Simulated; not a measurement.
# Input and output of a self-consistent single point for NiPtF6 (R3, 8 atoms in the cell) (unnamed code)

Computed with PBEsol, default PAW files made with PBE (plane waves; the unnamed code).

Input:

Unnamed-code input:
```yaml
crystal:
  lattice:
    - [2.46330000, 1.42218700, 4.56440800]
    - [-2.46330000, 1.42218700, 4.56440800]
    - [0.00000000, -2.84437400, 4.56440800]
  atoms:
    - { symbol: Ni, position: [0.00365100, 0.00365100, 0.00365100], spin: 2.0 }
    - { symbol: Pt, position: [0.50000000, 0.50000000, 0.50000000] }
    - { symbol: F, position: [0.90388000, 0.25259000, 0.59311000] }
    - { symbol: F, position: [0.09612000, 0.74741000, 0.40689000] }
    - { symbol: F, position: [0.59311000, 0.90388000, 0.25259000] }
    - { symbol: F, position: [0.40689000, 0.09612000, 0.74741000] }
    - { symbol: F, position: [0.25259000, 0.59311000, 0.90388000] }
    - { symbol: F, position: [0.74741000, 0.40689000, 0.09612000] }
basis:
  ecutwfc: 420.0 eV
kpoints:
  mp_grid:
    grid: [5, 5, 5]
hamiltonian:
  xc: pbesol
  pseudopotentials:
    kind: paw
magnetization:
  spin_polarized: true
scf:
  occupations:
    method: fermi_dirac
    width: 0.02 eV
output:
  forces: true
  eigenvalues: true
  stress: true
```

Output, abridged:

```
WARN dft: RAYON_NUM_THREADS=1 ignored (pool sized by the plan → 1); use --threads N
Pseudopotentials: kind: paw
Pseudopotential: Ni, paw, valence charge 18
Pseudopotential: Pt, paw, valence charge 18
Pseudopotential: F, paw, valence charge 7
Crystal: 8 atoms, lattice volume = 95.942 Å³
Basis set: ecut = 420 eV, 1857 PW (Γ), exchange–correlation on 72×72×72 points (8 copies of the dense FFT grid, shifted against one another)
Bands: 48, of which v1, the nominal top of the filled ones, is band 39 counted from 1 (38 counted from 0)
Symmetry: 3 space group operations
Space group: R3 (ITA 146), of the structure as read, at distance tolerance 4.6e-5 Å
Magnetic group: BNS 146.10 (UNI 1240), of the structure as read, at distance tolerance 4.6e-5 Å
k-points: 23 of 125 (time reversal used)
PAW frozen core: Ni, regenerated for the run's functional, and the local potential with it
PAW frozen core: Pt, regenerated for the run's functional, and the local potential with it
PAW frozen core: F, regenerated for the run's functional, and the local potential with it
Initial density: superposition of atomic densities (chi_scale 0.1, normalization cell, long waves kept (reshape's long-wave potential 0.05 eV rms))
Starting moments: Σ|m| = 2 μB on 1 of 8 sites
Initial wavefunctions: pseudopotential atomic-orbital guess
Eigensolver: davidson
Functional: x = pbesol(κ = 0.804, μ = 0.12345679012345678), c = pbesol(β = 0.046)
SCF iter   1: F=—  HF=-22995.458076 eV  |F-HF|=—  |Δ(HF+E_count)|=         —  Δρ=2.66e-1 (↑1.02e-1 ↓2.66e-1)  dr2=1.01e2  dr2_m=7.79e0  M=0.043 μB ∫|m|=0.108 μB  β_m=0.30  ethr=3.10e-3  ⟨swp⟩=6.2  Hψ=8588  notcnv=0
Mixer restart at iter 1: flushing history
all-band conjugate gradients solve this SCF's bands
preconditioner: auto → Kerker (q_TF=auto, 2.636 Å⁻¹)
spin=Collinear: Kerker preconditioning applied to the charge; magnetization (m = ρ↑ − ρ↓) channel mixes plain (no charge-response kernel on spin).
SCF iter   2: F=—  HF=-22988.613980 eV  |F-HF|=—  |Δ(HF+E_count)|=    6.84e0  Δρ=5.89e-2 (↑4.47e-2 ↓5.89e-2)  dr2=6.80e0  dr2_m=3.91e-1  M=2.000 μB ∫|m|=2.010 μB  β_m=0.32  ethr=3.10e-3  ⟨swp⟩=4.0  Hψ=5938  notcnv=0  defer=152
preconditioner: auto → Resta (q_TF=auto, 2.636 Å⁻¹)
spin=Collinear: Resta preconditioning applied to the charge; magnetization (m = ρ↑ − ρ↓) channel mixes plain (no charge-response kernel on spin).
SCF iter   3: F=—  HF=-22987.079294 eV  |F-HF|=—  |Δ(HF+E_count)|=    1.53e0  Δρ=3.74e-2 (↑3.13e-2 ↓3.74e-2)  dr2=2.82e0  dr2_m=2.04e-1  M=2.000 μB ∫|m|=2.025 μB  β_m=0.53  ethr=3.10e-3  ⟨swp⟩=2.1  Hψ=3219  notcnv=0  defer=140
SCF iter   4: F=—  HF=-22986.198627 eV  |F-HF|=—  |Δ(HF+E_count)|=   8.81e-1  Δρ=3.11e-2 (↑1.04e-2 ↓3.11e-2)  dr2=8.09e-1  dr2_m=1.32e-1  M=2.000 μB ∫|m|=2.075 μB  β_m=0.55  ethr=3.10e-3  ⟨swp⟩=3.5  Hψ=4272  notcnv=0  defer=140
SCF iter   5: F=—  HF=-22986.352546 eV  |F-HF|=—  |Δ(HF+E_count)|=   1.54e-1  Δρ=2.16e-2 (↑4.67e-3 ↓2.16e-2)  dr2=2.96e-1  dr2_m=8.81e-2  M=2.000 μB ∫|m|=2.078 μB  β_m=0.77  ethr=1.04e-3  ⟨swp⟩=2.1  Hψ=3020  notcnv=0  defer=174
SCF iter   6: F=—  HF=-22986.445463 eV  |F-HF|=—  |Δ(HF+E_count)|=   9.29e-2  Δρ=4.63e-3 (↑3.01e-3 ↓4.63e-3)  dr2=1.26e-2  dr2_m=9.06e-3  M=2.000 μB ∫|m|=2.077 μB  β_m=0.89  ethr=3.80e-4  ⟨swp⟩=2.5  Hψ=3436  notcnv=0  defer=174
SCF iter   7: F=—  HF=-22986.445274 eV  |F-HF|=—  |Δ(HF+E_count)|=   1.90e-4  Δρ=1.37e-3 (↑1.10e-3 ↓1.37e-3)  dr2=3.33e-3  dr2_m=9.61e-5  M=2.000 μB ∫|m|=2.082 μB  β_m=0.78  ethr=1.61e-5  ⟨swp⟩=2.1  Hψ=3624  notcnv=0  defer=183
SCF iter   8: F=—  HF=-22986.444325 eV  |F-HF|=—  |Δ(HF+E_count)|=   9.49e-4  Δρ=6.71e-4 (↑5.03e-4 ↓6.71e-4)  dr2=6.79e-4  dr2_m=6.52e-5  M=2.000 μB ∫|m|=2.082 μB  β_m=0.66  ethr=4.27e-6  ⟨swp⟩=2.0  Hψ=3800  notcnv=0  defer=183
SCF iter   9: F=—  HF=-22986.444205 eV  |F-HF|=—  |Δ(HF+E_count)|=   1.20e-4  Δρ=1.99e-4 (↑1.40e-4 ↓1.99e-4)  dr2=2.53e-5  dr2_m=2.15e-5  M=2.000 μB ∫|m|=2.083 μB  β_m=0.83  ethr=8.71e-7  ⟨swp⟩=2.6  Hψ=3639  notcnv=0  defer=183
SCF iter  10: F=—  HF=-22986.444229 eV  |F-HF|=—  |Δ(HF+E_count)|=   2.46e-5  Δρ=1.23e-4 (↑7.31e-5 ↓1.23e-4)  dr2=2.43e-5  dr2_m=1.08e-6  M=2.000 μB ∫|m|=2.084 μB  β_m=0.77  ethr=3.24e-8  ⟨swp⟩=2.0  Hψ=3208  notcnv=0  defer=183
SCF iter  11: F=—  HF=-22986.444228 eV  |F-HF|=—  |Δ(HF+E_count)|=   8.36e-7  Δρ=3.17e-5 (↑1.05e-5 ↓3.17e-5)  dr2=1.31e-6  dr2_m=1.31e-7  M=2.000 μB ∫|m|=2.084 μB  β_m=0.77  ethr=3.12e-8  ⟨swp⟩=2.3  Hψ=3796  notcnv=0  defer=183
SCF iter  12: F=—  HF=-22986.444229 eV  |F-HF|=—  |Δ(HF+E_count)|=   4.49e-7  Δρ=6.24e-6 (↑4.12e-6 ↓6.24e-6)  dr2=1.25e-7  dr2_m=5.00e-9  M=2.000 μB ∫|m|=2.084 μB  β_m=0.89  ethr=1.68e-9  ⟨swp⟩=2.2  Hψ=3088  notcnv=0  defer=183
SCF iter  13: F=-22986.444229 eV  HF=-22986.444229 eV  |F-HF|=3.85e-9  |Δ(HF+E_count)|=   1.52e-7  Δρ=1.88e-6 (↑1.57e-6 ↓1.88e-6)  dr2=7.73e-9  dr2_m=9.55e-10  M=2.000 μB ∫|m|=2.084 μB  ethr=1.28e-10  ⟨swp⟩=10.1  Hψ=9841  notcnv=0
SCF 1 converged in 13 iterations: F = -22986.444229 eV  dr2 = 7.73e-9
SCF converged after 13 iterations
Magnetization: 2.0000 μB (40.0000 up, 38.0000 down)
Absolute magnetization: 2.0854 μB (∫|ρ↑−ρ↓|, with the PAW one-centre terms)
Spin contamination: 0.0130 ħ² per cell (⟨S²⟩ above its minimum at these occupations)
Per-site moments (μB) at R_I (Å): [(1.578157294077642, 0.8079743354446521), (0.041444938702319814, 0.8118377093953614), (0.04741583575283199, 0.8118377093953615), (0.0530912287120267, 0.8079743354446522), (0.04741583575283183, 0.8118377093953615), [...]
Free energy (F): -22986.444229 eV
Harris-Foulkes:  -22986.444229 eV  (|F-HF|=3.85e-9)
Internal energy: -22986.444229 eV  (E = F + TS)
E sigma→0 (E₀):  -22986.444229 eV
Fermi energy:    6.474959 eV
--- Per-component energies (eV) ---
  E_band       = -1103.699940
  E_kinetic    = 2133.459988
  E_local      = -10770.880856  (includes V_loc(G=0)·N_el)
  E_nonlocal   = 1290.131961
  E_hartree    = 4228.269645
  E_xc         = -805.609305
  E_vxc        = -1005.689074  (∫ρ·V_xc dr)
  E_paw        = -12072.523500  (= ΣΔE_a)
  E_vpaw       = -1207.274646  (= ΣTr[D̂ρ^β])
  E_aug_tail   = 0.012886  (compensation charges beyond the density's cutoff)
  E_ewald      = -6990.043973
  E_core_change = 0.738926  (= ΣΔE_core)
  E_smearing   = -0.000000  (= −TS)
  E_closure    = -0.000000  (closes the sum)
  Σ components = -22986.444229   (vs F -22986.444229, Δ=0.00e0)
--- Forces (eV/Å), atoms counted from 1 ---
  atom   1  Ni    -0.00000000    -0.00000000    -0.56579130
  atom   2  Pt     0.00000000     0.00000000     0.26824585
  atom   3  F     -0.13798169    -0.20464708     0.00283041
  atom   4  F      0.16417812     0.06013696     0.09634969
  atom   5  F      0.24622041    -0.01717211     0.00283041
  atom   6  F     -0.13416919     0.11211395     0.09634969
  atom   7  F     -0.10823872     0.22181919     0.00283041
  atom   8  F     -0.03000893    -0.17225090     0.09634969
  max |Σ_I F_I| component: 5.14e-6 eV/Å
--- Stress (GPa, compression-positive) ---
       -2.706089       0.000024      -0.000000
       -0.000024      -2.706089      -0.000000
       -0.000000      -0.000000      -2.882424
  P = ⅓ Tr σ = -2.7649 GPa (-27.649 kbar)
  The stress holds the Pulay correction. Without it, at fixed plane waves, as pw.x and ABINIT print it: P = -3.6304 GPa
--- Band table (eV; the first three rows and the last of 46) ---
  k-point 0 ↑: bands = ["-97.7972", "-93.6886", "-58.3226", "-58.3226", "-58.3024", "-47.8242", "-47.8184", "-47.8184", "-17.5002", "-16.8265", "-16.8265", "-16.6048", "-16.4923", "-16.4923", "-1.5429", "-1.5429", "-1.4892", "-0.1854", "-0.1854", [...]
  k-point 1 ↑: bands = ["-97.7972", "-93.6886", "-58.3226", "-58.3226", "-58.3024", "-47.8242", "-47.8184", "-47.8184", "-17.4139", "-16.8450", "-16.8323", "-16.6118", "-16.5437", "-16.5082", "-1.4971", "-1.4675", "-1.3720", "-0.2729", "-0.1746", [...]
  k-point 2 ↑: bands = ["-97.7972", "-93.6886", "-58.3226", "-58.3226", "-58.3024", "-47.8242", "-47.8185", "-47.8184", "-17.2043", "-16.9158", "-16.8459", "-16.7197", "-16.5561", "-16.5332", "-1.4517", "-1.3410", "-1.0992", "-0.4174", "-0.0828", [...]
  k-point 22 ↓: bands = ["-95.7436", "-93.6576", "-56.3254", "-56.3254", "-56.2854", "-47.7870", "-47.7812", "-47.7812", "-17.0705", "-16.8632", "-16.7259", "-16.6507", "-16.4580", "-16.4284", "-1.5829", "-1.3851", "-0.7855", "0.0111", "0.1816", [...]
```

The run converged in 13 iterations.

The starting cell comes from a database of computed structures (which also holds hypothetical and non-ambient phases and stackings), without a prior relaxation at this level. Its lattice was rescaled by up to half a per cent. One atom was moved a little off its site on purpose. Spin-orbit coupling is off. With one magnetic atom in the cell only a parallel order is possible. The unnamed code's pressure includes its estimate of the finite-basis (Pulay) stress. Without the estimate this run gives -3.63 GPa.

Cost on one core of a shared machine: roughly 40 s.
